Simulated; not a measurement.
Given:

```xyz
2
Lattice="2.8120 0.0000 0.0000 0.0000 2.8694 0.0000 0.0000 0.0000 3.6452" Properties=species:S:1:pos:R:3 pbc="T T T"
Cu     0.0000     0.0000     0.0000
Au     1.4060     1.4347     1.8226
```

No spin polarisation.

Computed with PBE, without spin-orbit coupling. Γ-centred 20×20×16 mesh, Fermi–Dirac width 0.1 eV.

Task: Predict the band gap, stress and space group.

Result: Band gap: zero
Stress (xx, yy, zz, yz, xz, xy; compression positive): (3.9, 2.6, 2.8, 0.0, 0.0, 0.0) GPa
Space group: Pmmm (No. 47)

The cells carry an imposed strain or load. No phonon test of stability was made. The final runs are not spin-polarised. The cell was made from CuAu (space group P4/mmm, No. 123) by this change: uniaxial strain ε_xx = −2.00 %.
